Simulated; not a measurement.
## Unnamed-code run on SiS2 (C2, 6 atoms in the cell): self-consistent single point

Level of theory: PBE (plane waves, PAW; the unnamed code).

This input was run:

Unnamed-code input:
```yaml
crystal:
  lattice:
    - [-2.860317, 4.885898, 2.760483]
    - [2.860317, -4.885898, 2.760483]
    - [2.860317, 4.885898, -2.760483]
  atoms:
    - { symbol: Si, position: [0.759056, 0.759056, 0.000000] }
    - { symbol: Si, position: [0.250000, 0.250000, 0.000000] }
    - { symbol: S, position: [0.884750, 0.798560, 0.683310] }
    - { symbol: S, position: [0.115250, 0.201440, 0.316690] }
    - { symbol: S, position: [0.615250, 0.298560, 0.913810] }
    - { symbol: S, position: [0.384750, 0.701440, 0.086190] }
basis:
  ecutwfc: 420.0
kpoints:
  mp_grid: { grid: [6, 6, 6] }
hamiltonian:
  xc: pbe
  pseudopotentials: { kind: paw }
scf:
  occupations: { method: fermi_dirac, width: 0.01 }
output:
  forces: true
  eigenvalues: true
  stress: true
```

Output (repeated stretches shortened):

```
WARN dft: RAYON_NUM_THREADS=1 ignored (pool sized by the plan → 1); use --threads N
Pseudopotentials: kind: paw
Pseudopotential: Si, paw, valence charge 4
Pseudopotential: S, paw, valence charge 6
Crystal: 6 atoms, lattice volume = 154.313 Å³
Basis set: ecut = 420 eV, 3045 PW (Γ), exchange–correlation on 90×90×90 points (8 copies of the dense FFT grid, shifted against one another)
Bands: 22, of which v1, the nominal top of the filled ones, is band 16 counted from 1 (15 counted from 0)
Symmetry: 2 space group operations
Space group: C2 (ITA 5), of the structure as read, at distance tolerance 5.4e-5 Å
k-points: 68 of 216 (time reversal used)
Initial density: superposition of atomic densities (neutral atoms: chi_scale 0, normalization atom), corrected by the library's trained network
Initial wavefunctions: pseudopotential atomic-orbital guess
Eigensolver: davidson
Functional: x = pbe(κ = 0.804, μ = 0.2195149727645171), c = pbe(β = 0.06672455060314922)
SCF iter   1: F=—  HF=-4883.803065 eV  |F-HF|=—  |Δ(HF+E_count)|=         —  Δρ=1.17e-3  dr2=1.15e-3  ethr=1.77e-3  ⟨swp⟩=8.3  Hψ=9652  notcnv=0
all-band conjugate gradients solve this SCF's bands
preconditioner: auto → Resta (q_TF=auto, 2.099 Å⁻¹)
SCF iter   2: F=—  HF=-4883.799307 eV  |F-HF|=—  |Δ(HF+E_count)|=   3.76e-3  Δρ=6.52e-4  dr2=3.77e-4  ethr=3.60e-6  ⟨swp⟩=2.9  Hψ=3572  notcnv=0  defer=109
SCF iter   3: F=—  HF=-4883.799968 eV  |F-HF|=—  |Δ(HF+E_count)|=   6.61e-4  Δρ=2.69e-4  dr2=5.02e-5  ethr=1.18e-6  ⟨swp⟩=2.0  Hψ=2453  notcnv=0  defer=109
SCF iter   4: F=—  HF=-4883.800250 eV  |F-HF|=—  |Δ(HF+E_count)|=   2.82e-4  Δρ=5.46e-5  dr2=8.57e-6  ethr=1.57e-7  ⟨swp⟩=2.0  Hψ=2629  notcnv=0  defer=109
SCF iter   5: F=—  HF=-4883.800256 eV  |F-HF|=—  |Δ(HF+E_count)|=   5.36e-6  Δρ=1.85e-5  dr2=1.49e-6  ethr=2.68e-8  ⟨swp⟩=2.1  Hψ=2109  notcnv=0  defer=109
SCF iter   6: F=-4883.800256 eV  HF=-4883.800256 eV  |F-HF|=8.29e-9  |Δ(HF+E_count)|=   3.10e-7  Δρ=3.42e-6  dr2=3.50e-8  ethr=3.13e-10  ⟨swp⟩=9.2  Hψ=7732  notcnv=0
SCF 1 converged in 6 iterations: F = -4883.800256 eV  dr2 = 3.50e-8
SCF converged after 6 iterations
Free energy (F): -4883.800256 eV
Harris-Foulkes:  -4883.800256 eV  (|F-HF|=8.29e-9)
Internal energy: -4883.800256 eV  (E = F + TS)
E sigma→0 (E₀):  -4883.800256 eV
Fermi energy:    3.997930 eV
--- Per-component energies (eV) ---
  E_band       = -96.166081
  E_kinetic    = 516.116002
  E_local      = -920.953374  (includes V_loc(G=0)·N_el)
  E_nonlocal   = 164.369731
  E_hartree    = 307.583881
  E_xc         = -500.918227
  E_vxc        = -445.762443  (∫ρ·V_xc dr)
  E_paw        = -3427.051587  (= ΣΔE_a)
  E_vpaw       = -25.106232  (= ΣTr[D̂ρ^β])
  E_aug_tail   = 0.000017  (compensation charges beyond the density's cutoff)
  E_ewald      = -1022.946698
  E_smearing   = -0.000000  (= −TS)
  E_closure    = -0.000000  (closes the sum)
  Σ components = -4883.800256   (vs F -4883.800256, Δ=0.00e0)
--- Forces (eV/Å), atoms counted from 1 ---
  atom   1  Si     0.00000000     0.00000000    -1.27275567
  atom   2  Si     0.00000000     0.00000000     0.42795544
  atom   3  S     -0.62413918    -0.59258492     0.22573662
  atom   4  S      0.62413918     0.59258492     0.22573662
  atom   5  S     -0.24804806     0.24690430     0.19666261
  atom   6  S      0.24804806    -0.24690430     0.19666261
  max |Σ_I F_I| component: 1.75e-6 eV/Å
--- Stress (GPa, compression-positive) ---
        2.930668       0.870653       0.000000
        0.870653       2.928362       0.000000
        0.000000       0.000000       3.523996
  P = ⅓ Tr σ = 3.1277 GPa (31.277 kbar)
  The stress holds the Pulay correction. Without it, at fixed plane waves, as pw.x and ABINIT print it: P = 3.1187 GPa
--- Band table (eV; the first three rows and the last of 68) ---
  k-point 0: bands = ["-12.2034", "-10.0590", "-9.5690", "-9.2773", "-5.1111", "-3.3749", "-2.2563", "-1.4698", "-1.2585", "-0.3299", "-0.2346", "0.5983", "0.8406", "1.5953", "1.7457", "2.0974", "6.2157", "6.5701", "6.6509", "7.9887", "8.5574", "8.9173"]
  k-point 1: bands = ["-12.1794", "-10.0619", "-9.6148", "-9.2906", "-5.1173", "-3.2771", "-2.2693", "-1.4023", "-1.2863", "-0.3689", "-0.1647", "0.7335", "0.7929", "1.2526", "1.7166", "2.2141", "6.4334", "6.6889", "6.8546", "7.7463", "8.2978", "8.6501"]
  k-point 2: bands = ["-12.1289", "-10.0665", "-9.7097", "-9.3163", "-5.1295", "-3.0651", "-2.2779", "-1.3500", "-1.2459", "-0.4535", "0.0582", "0.6054", "0.6846", "0.9902", "1.6339", "2.4081", "6.6546", "6.9913", "7.2334", "7.3785", "7.9224", "8.6238"]
  k-point 67: bands = ["-12.0824", "-10.0763", "-9.7278", "-9.4345", "-5.2237", "-2.9155", "-1.8978", "-1.1803", "-0.9679", "0.0800", "0.2617", "0.3735", "0.5258", "0.5675", "1.0971", "2.3220", "5.5471", "6.5945", "6.8527", "7.5666", "7.5700", "8.5700"]
```

The run converged in 6 iterations.

The starting cell comes from a database of computed structures (which also holds hypothetical and non-ambient phases and stackings), without a prior relaxation at this level. Its lattice was rescaled by up to half a per cent. One atom was moved a little off its site on purpose. With a pressure of about 3 GPa the cell is away from its equilibrium volume at this level. Forces in this geometry exceed 1 eV/Å. The unnamed code's pressure includes its estimate of the finite-basis (Pulay) stress. Another mesh or the band path of this cell gives a smaller gap, so this value is not converged in the mesh.
